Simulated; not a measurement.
LiCl: energy against volume

LiCl (rock salt, Fm-3m, 17.078 Å³/atom at rest, cube axes along x, y and z) under an equal strain ε along all three axes. PBE in a plane-wave DFT program (PAW, default set), 420 eV, 11×11×11 Γ-centred mesh, Fermi-Dirac smearing 0.05 eV; ions are relaxed within the symmetry of each cell.

Here V stands for volume and E for E less E0.

| volume (Å³/atom) | E less E0 (meV/atom) | pressure (GPa) |
|---|---|---|
| 16.073 | 6.53 | 2.20 |
| 16.321 | 3.61 | 1.59 |
| 16.570 | 1.58 | 1.02 |
| 16.823 | 0.39 | 0.49 |
| 17.078 | 0.00 | 0.00 |
| 17.335 | 0.37 | -0.46 |
| 17.595 | 1.47 | -0.89 |
| 17.858 | 3.26 | -1.29 |
| 18.123 | 5.71 | -1.66 |
| 18.661 | ? | ? |

Fit E of the 9 rows that show it with the third-order Birch-Murnaghan form, a cubic in V^(-2/3). With u = V^(-2/3) - 0.151, the rows have u = 0.006013, 0.004418, 0.002857, 0.001311, -0.000209, -0.001703, -0.003178, -0.004632, -0.006063. Least squares gives E = 0.007 + 71.5·u + 167741·u² + 134152·u³. Residuals (row less fit): -0.001, 0.001, -0.004, 0.001, 0.001, -0.001, 0.000, -0.001, 0.000; standard error 0.002 (degrees of freedom: 5). Its minimum lies at u = -0.000213, so V0 = (0.150787)^(-3/2) = 17.08. There d²E/du² = 335300 and d³E/du³ = 804900, so B0 = (4/9) × 17.08^(-7/3) × 335300 × 0.160218 = 31.8 GPa (the last factor turns the table's units into GPa).

Problem. What does the fit predict for E at V = 18.661, and how far is the calculated value from it?

Solution. u = -0.008862, so E = 0.007 + 71.5 × (-0.008862) + 167741 × (-0.008862)² + 134152 × (-0.008862)³ = 12.454 meV/atom. The calculation gives 12.44 meV/atom, 0.014 meV/atom below the prediction (0.1 % of the range of E in the table). The row lies outside the fitted rows, so this is an extrapolation. The fitted rows scatter only by rounding.

Other structures, which can take over under pressure, weren't tried. Rows are the converged runs of the series near zero and its far end; series whose fitted rows scatter by over a few per cent of the range, as at a crossing or softening among them, aren't shown in this form.
